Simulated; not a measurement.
Consider Pb in the fcc (Cu type) structure (space group Fm-3m, No. 225; a = 4.934 Å; relaxed with 0.1 eV smearing). Axes: x, y, z lie along the cube axes.

The values are results of PBEsol (PAW; 420 eV plane waves; scalar-relativistic without spin-orbit coupling), not measurements.

It is then changed as follows: uniaxial strain ε_zz = −2.00 %, all other strain components held at zero, atoms relaxed at fixed cell.

Problem. Predict the stress tensor and what it implies for the stiffness.

Solution. Stress of the strained cell less that of the base (GPa, compression positive):
```
    0.9     0.0     0.0
    0.0     0.9     0.0
    0.0     0.0     1.2
```

Then −Δσ_ii/ε with ε = -0.0200 gives secant stiffness values (nonlinear terms included at this strain): C33 ≈ 60 GPa, C13 ≈ 45 GPa and C23 ≈ 45 GPa.

Whether these cells are dynamically stable was not tested.
